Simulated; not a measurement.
# Effect of uniaxial strain ε_zz = +2.25 % on Al2CdS4

Consider Al2CdS4 (space group I-4, No. 82; a = 5.5213 Å, c = 10.1538 Å). Axes: x, y, z lie along a, b, c of the conventional cell.

It is then changed as follows: uniaxial strain ε_zz = +2.25 %, all other strain components held at zero; the atoms relax in the strained cell.

Level of theory: Kohn–Sham DFT with the PBEsol functional, run with PAW and 420 eV plane waves, spin-orbit coupling left out. Settings: 9×9×9 k-points, 0.05 eV Fermi–Dirac smearing.

The volume per atom increases by 0.50 Å³, from 22.11 Å³ to 22.61 Å³ and the space group stays I-4 (No. 82). The shortest interatomic distance grows by 0.008 Å (2.261 Å → 2.269 Å) and the energy grows by 2.0 meV/atom. The pressure (mean of the normal stresses, compression positive) goes from zero to -9.0 kbar and the band gap shrinks by 0.066 eV to 2.76 eV. The gap character changes from indirect, k = (0.222, -0.222, 1/3) in the run's primitive reciprocal basis → Γ to indirect, X → Γ and the width of the top valence band decreases by 0.04 eV (0.46 eV → 0.42 eV). The electron mass becomes 0.32 mₑ along z, 0.23 mₑ across (at Γ) (base: 0.36 mₑ along c, 0.23 mₑ across (at Γ)) and the largest internal atomic displacement comes out as 0.025 Å. The stress (xx, yy, zz, yz, xz, xy; compression positive) is (-0.72, -0.72, -1.27, 0.00, 0.00, 0.00) GPa.

Cost of the whole job for the changed cell (relaxation, final SCF and bands): very roughly 2.2 core-minutes.

Effective masses come from finite differences of ±0.01 Å⁻¹. No phonon test of stability was made.
